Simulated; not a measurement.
Band offsets of HgSe less CdSe at a (110) junction, both in the zinc blende type (CdSe held in this type, which need not be the stable form) on the lattice of CdSe, plain interfaces, from a 7/7 superlattice relaxed at PBE. Every level ran on that geometry; hybrids on coarser meshes.

Methods: PBE (plane waves to 420 eV, PAW); HSE06 (plane waves to 420 eV, PAW); HSE06 with spin-orbit coupling (plane waves to 420 eV, PAW). Geometries and values that name no level are of the first. Values not marked SOC have no spin–orbit coupling. Its k-point mesh 7×5×1, Fermi–Dirac width 0.01 eV. HSE06 ran on meshes of its own (5×3×5, 4×3×1, 4×3×4); its edges and gaps are taken over the mesh and over extra points off it, mostly where PBE has its edges.

```tsv
level	valence offset (eV)	conduction offset (eV)	alignment
HSE06	+0.61	–	–
HSE06+SOC	+0.63	–	–
```

HgSe strained to CdSe is all but gapless at these levels: by band count on the mesh, its gap is 0.02 eV in HSE06 and 0.09 eV with SOC. Its valence edge is thus the top of the bands filled by count, not the edge of a wide gap, and no conduction offset or alignment type is given.
